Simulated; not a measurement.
## Response to strain in W

The parent structure is W in the bcc (W type) structure (space group Im-3m, No. 229; a = 3.1839 Å; relaxed with 0.1 eV smearing). Axes: x, y, z lie along the cube axes.

Strains are applied to the cell and any free atomic positions relax; under biaxial strain the out-of-plane vector relaxes too.

Calculations: PBE (PAW; 420 eV plane waves; scalar-relativistic without spin-orbit coupling), earlier PAW set.

Candidates:
(a) biaxial strain −2.27 %, plane normal [001], relaxed out of plane
(b) tensor shear ε_xz = +0.86 %
(c) biaxial strain +1.11 %, plane normal [110], relaxed out of plane

Notes on the quantities. energy relative to the base: free energy F.

Order them by energy relative to the base, highest first.

(a) biaxial strain −2.27 %, plane normal [001], relaxed out of plane (+30 meV/atom), (c) biaxial strain +1.11 %, plane normal [110], relaxed out of plane (+6.3 meV/atom), (b) tensor shear ε_xz = +0.86 % (+2.1 meV/atom)

Stability against distortions was not tested. The final runs are not spin-polarised.
